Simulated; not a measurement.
Consider Mg₂Ge in the anti-fluorite structure (space group Fm-3m, No. 225; a = 6.421 Å).

Now apply this change: cell and atoms relaxed at a pressure of 0.7 GPa.

Levels (PAW): PBE (420 eV, no spin-orbit coupling); HSE06 (420 eV, spin-orbit coupling left out); PBE+SOC (420 eV, noncollinear with spin-orbit coupling).

One geometry, relaxed with PBE, under each level:

Notes on the quantities. hole mass: degenerate bands, along [100].

The valence-band top lists the three highest levels at Γ (Kramers pairs under SOC), from the VBM.

| level | band gap | lowest conduction level above the VBM at special points | valence-band top at Γ | electron mass | hole mass | pressure |
|---|---|---|---|---|---|---|
| PBE | 0.15 eV | X 0.15 eV; U 0.71 eV; K 0.71 eV; Γ 1.02 eV | 0.00, 0.00, 0.00 eV | 0.55 mₑ along k, 0.19 mₑ across (at X) | – | 0.70 GPa |
| HSE06 | 0.52 eV | X 0.52 eV; U 1.15 eV; K 1.15 eV; Γ 1.67 eV | – | – | – | – |
| PBE+SOC | 0.09 eV | X 0.09 eV; U 0.65 eV; K 0.65 eV; L 0.93 eV | 0.00, 0.00, -0.19 eV | 0.55 mₑ along k, 0.19 mₑ across (at X) | 0.096, 0.33 mₑ (at Γ) | 0.69 GPa |

Single points use the geometry relaxed with PBE. HSE06 was sampled on its mesh, a few special points and the semilocal edge points, so its gap is an upper bound. Differences between runs with and without spin-orbit coupling are approximate. Load acts through the strain it causes; cell and atoms are relaxed under it. Effective masses come from finite differences of ±0.01 Å⁻¹. Along k means along the line from Γ to the band edge. Stability against distortions was not tested. The zero or small gap of Mg2Ge can change with the level of theory.
